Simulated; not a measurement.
A structure of (Hf,Zr)SiO4 alloy cell HfZr3O16Si4 (zircon start) off equilibrium:

```xyz
24
Lattice="0.0000 0.0000 -6.0460 0.0000 6.6783 0.0000 6.6783 0.0000 0.0000" Properties=species:S:1:pos:R:3 pbc="T T T"
Hf     0.0000     0.0000     0.0000
Zr     3.3392     3.3392    -3.0230
Zr     0.0000     3.3392    -4.5320
Zr     3.3392     0.0000    -1.5140
Si     3.3392     0.0000    -4.5446
Si     0.0000     3.3392    -1.5014
Si     0.0000     0.0000    -3.0230
Si     3.3392     3.3392     0.0000
O      3.3392     2.1136    -1.0884
O      0.0000     5.4623    -4.1248
O      4.5752     0.0000    -5.6231
O      1.2236     3.3392    -2.5950
O      6.6783     1.2160    -4.1248
O      3.3392     4.5647    -1.0884
O      2.1031     0.0000    -5.6231
O      5.4547     3.3392    -2.5950
O      3.3392     1.2236    -3.4510
O      0.0000     4.5752    -0.4229
O      1.2160     0.0000    -1.9212
O      4.5647     3.3392    -4.9576
O      3.3392     5.4547    -3.4510
O      0.0000     2.1031    -0.4229
O      2.1136     3.3392    -4.9576
O      5.4623     0.0000    -1.9212
```

The numbers are results of PBE (plane waves to 420 eV, PAW), not measurements. Scalar-relativistic, without spin–orbit coupling. Its k-point mesh 4×4×4, Fermi–Dirac width 0.01 eV.

### Question
What forces act on the atoms (eV/Å, in the order given), and what is the pressure?

### Answer
| atom | Fx | Fy | Fz |
|---|---|---|---|
| Hf1 | 0.000 | 0.000 | 0.000 |
| Zr2 | 0.000 | 0.000 | 0.000 |
| Zr3 | 0.000 | 0.000 | 0.049 |
| Zr4 | 0.000 | 0.000 | -0.049 |
| Si5 | 0.000 | 0.000 | 0.081 |
| Si6 | 0.000 | 0.000 | -0.081 |
| Si7 | 0.000 | 0.000 | 0.000 |
| Si8 | 0.000 | 0.000 | 0.000 |
| O9 | 0.000 | -0.092 | -0.065 |
| O10 | 0.000 | -0.204 | 0.046 |
| O11 | -0.145 | 0.000 | -0.053 |
| O12 | 0.097 | 0.000 | -0.085 |
| O13 | 0.000 | 0.204 | 0.046 |
| O14 | 0.000 | 0.092 | -0.065 |
| O15 | 0.145 | 0.000 | -0.053 |
| O16 | -0.097 | 0.000 | -0.085 |
| O17 | 0.000 | 0.097 | 0.085 |
| O18 | 0.000 | -0.145 | 0.053 |
| O19 | 0.204 | 0.000 | -0.046 |
| O20 | 0.092 | 0.000 | 0.065 |
| O21 | 0.000 | -0.097 | 0.085 |
| O22 | 0.000 | 0.145 | 0.053 |
| O23 | -0.092 | 0.000 | 0.065 |
| O24 | -0.204 | 0.000 | -0.046 |

Pressure: -1.36 GPa.
